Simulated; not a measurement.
SrLaAlO4 (I4mm, No. 107, 7 atoms in the cell; start mp-1218184)

Method: r²SCAN (PAW).

Settings: plane-wave cutoff 560 eV, 12×12×12 k mesh, Fermi–Dirac smearing 0.01 eV, scalar-relativistic PAW data made under PBE.

Cell (relaxed at this level):

AlLaSrO₄ has the tetragonal space group I4mm (No. 107), Pearson symbol tI14. Cell: a = b = 3.7658 Å, c = 12.5109 Å, α = β = γ = 90.00°. Sr on 2a is surrounded by 1 O at 2.467 Å and 8 O at 2.624–2.675 Å. La on 2a has 9 O at 2.449–2.673 Å. Al on 2a is coordinated by 5 O at 1.887–1.964 Å and 1 O at 2.080 Å (octahedral). O1 on 2a has 1 Al at 2.080 Å and 1 Sr at 2.467 Å and 4 La at 2.673 Å (octahedral). O2 on 2a has 1 Al at 1.964 Å and 1 La at 2.449 Å and 4 Sr at 2.675 Å (octahedral). O3 on 4b is surrounded by 2 Al at 1.887 Å and 2 La at 2.552 Å and 2 Sr at 2.624 Å (octahedral). (Neighbours: up to the widest gap in distance over summed covalent radii, below 1.35, at either atom; cation-cation and far metal-metal contacts left out.)
(The calculation used a cell of 7 atoms; values per cell refer to that cell.)

* **band gap**: 3.53 eV
* **smallest direct gap on the k points sampled**: 3.73 eV
* **Γ–Γ gap**: 4.20 eV

Spin–orbit coupling is not included.

Static lattice: no zero-point or thermal effects.

A start named mp-… is a Materials Project structure, which need not be a measured phase.
